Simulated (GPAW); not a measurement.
A self-consistent single point of KNbO₃ (P4mm, 5 atoms in the cell) with GPAW.

Level of theory: PBE+U, GPAW PAW datasets PBE (gpaw-data 1.0.1) (plane waves; GPAW).

```xyz
5
Lattice="4.0627 0.0000 0.0000 0.0000 4.0627 0.0000 0.0000 0.0000 4.1613" Properties=species:S:1:pos:R:3 pbc="T T T"
K      2.0314     2.0314     2.0804
Nb     0.0000     0.0000     0.0621
O      2.0314     0.0000     4.0536
O      0.0000     2.0314     4.0536
O      0.0000     0.0000     1.9627
```

Reference input (self-consistent single point, DFT PBE, plane waves, GPAW PAW datasets PBE (gpaw-data 1.0.1)): mode = pw; ecut = 950 eV; xc = PBE; kpts = 7 7 7; mesh shift (steps) = 0 0 0; occupations.name = fixed-uniform; nbands = -4; convergence.bands = -2; symmetry.symmorphic = false; symmetry.tolerance = 0.0005; maxiter = 100. This run's input differs from it in these lines:

```diff
@@ -17,2 +17,3 @@
             xc='PBE',
+            setups={'Nb': ':d,1.0'},
             kpts=(7, 7, 7),
```

Output (repeated stretches shortened):

```
     iter     time        total  log10-change:
                         energy   eigst   dens
iter:   1 --:--:--   -47.629759   +0.33
iter:   2 --:--:--   -45.059138   -0.77  -0.90
iter:   3 --:--:--   -38.805527   +0.29  -0.96
iter:   4 --:--:--   -39.544829   -1.36  -1.34
iter:   5 --:--:--   -39.258284   -1.62  -1.29
iter:   6 --:--:--   -38.967488   -0.53  -1.41
iter:   7 --:--:--   -38.905081   -1.80  -1.98
iter:   8 --:--:--   -39.313611   -1.06  -2.07
iter:   9 --:--:--   -38.882281   -1.09  -1.61
iter:  10 --:--:--   -38.875728   -2.42  -2.05
iter:  11 --:--:--   -38.874660c  -3.21  -2.50
   [... lines left out ...]
iter:  14 --:--:--   -38.874244c  -5.06  -2.85
iter:  15 --:--:--   -38.873702c  -3.90  -2.89
   [... 3 lines left out ...]
iter:  19 --:--:--   -38.873622c  -4.89  -3.38
iter:  20 --:--:--   -38.873659c  -4.76  -3.73
iter:  21 --:--:--   -38.873617c  -5.73  -3.60
iter:  22 --:--:--   -38.873614c  -5.97  -3.80
iter:  23 --:--:--   -38.873615c  -7.45c -3.82
iter:  24 --:--:--   -38.873615c  -7.10  -3.85
iter:  25 --:--:--   -38.873615c  -6.97  -3.93
iter:  26 --:--:--   -38.873617c  -6.41  -4.00
iter:  27 --:--:--   -38.873617c  -7.20  -4.16c
iter:  28 --:--:--   -38.873617c  -6.49  -4.21c
iter:  29 --:--:--   -38.873617c  -7.52c -4.32c
Converged after 29 iterations.

Dipole moment: (-0.000000, 0.000000, 5.595257) |e|*Ang

Energy contributions relative to reference atoms: (reference = -126410.957911)

Kinetic:        +12.838476
Potential:      -24.024160
External:        +0.000000
XC:             -27.452638
Entropy (-ST):   +0.000000
Local:           -0.235295
SIC:             +0.000000
--------------------------
Free energy:    -38.873617
Extrapolated:   -38.873617

Showing only first 2 kpts
 Kpt  Band  Eigenvalues  Occupancy
  0    18      3.75120    2.00000
  0    19      3.75120    2.00000
  0    20      6.19210    0.00000
  0    21      6.76408    0.00000

  1    18      3.76077    2.00000
  1    19      3.76077    2.00000
  1    20      6.20823    0.00000
  1    21      7.11307    0.00000

Fermi level: 5.34621

Gap: 1.692 eV
Transition (v -> c):
   [... lines left out ...]
Direct gap: 2.441 eV
   [... lines left out ...]
Energy (eV): -38.873617

Forces in eV/Ang:
  0 K     0.00000    0.00000    0.01317
  1 Nb    0.00000    0.00000    0.47337
  2 O    -0.00000    0.00000    0.17401
  3 O     0.00000    0.00000    0.17401
  4 O     0.00000    0.00000   -0.83532

Stress tensor:
     0.041068     0.000000    -0.000000
     0.000000     0.041068     0.000000
    -0.000000     0.000000     0.040963
Stress (GPa, Voigt): [ 6.5799  6.5799  6.563   0.     -0.      0.    ]
```

The run converged in 29 iterations. GPAW prints stress with tension positive. Against the reference run the largest force goes from 0.981 to 0.835 eV/Å and the gap on the mesh goes from 1.547 to 1.692 eV.

At such cutoffs GPAW's stress carries a finite-basis (Pulay) error, which enters relaxed cells too; its log prints stress with tension positive.

The starting cell comes from a database of computed structures (which also holds hypothetical and non-ambient phases and stackings), without a prior relaxation at this level. Its lattice was rescaled by a random factor within 2.5 % of one. Spin polarisation is off. The U value is a test value, and with U on an open shell several self-consistent states can exist.

Cost on one core of a shared machine: roughly 3 min.
